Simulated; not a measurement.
## Response to strain in ZnGeP2

Consider ZnGeP2 in the chalcopyrite structure (space group I-42d, No. 122; a = 5.500 Å, c = 10.844 Å). Axes: x, y, z lie along a, b, c of the conventional cell.

Strains are applied to the cell and any free atomic positions relax; under biaxial strain the out-of-plane vector relaxes too; under stress the whole cell relaxes.

The values are results of PBE (plane waves to 420 eV, PAW, no SOC), not measurements.

Notes on the quantities. band gap: an upper bound: an edge found on the path is not a true extremum; the base alone; energy relative to the base: free energy F.

```json
[
 {"change": "base", "band gap": "1.14 eV", "energy relative to the base": "0 meV/atom", "volume per atom": "20.50 Å³"},
 {"change": "biaxial strain +1.85 %, plane normal [001], relaxed out of plane", "band gap": "0.97 eV", "energy relative to the base": "+5.2 meV/atom", "volume per atom": "20.92 Å³"},
 {"change": "uniaxial strain ε_yy = +5.93 %", "band gap": "0.71 eV", "energy relative to the base": "+25 meV/atom", "volume per atom": "21.72 Å³"},
 {"change": "uniaxial stress, 2 GPa tension along z", "band gap": "1.09 eV", "energy relative to the base": "+2.8 meV/atom", "volume per atom": "20.69 Å³"},
 {"change": "tensor shear ε_yz = −1.18 %", "band gap": "0.98 eV", "energy relative to the base": "+2.2 meV/atom", "volume per atom": "20.50 Å³"}
]
```

Stability under load was not tested beyond the relaxation.

The program is an electronic-structure code.
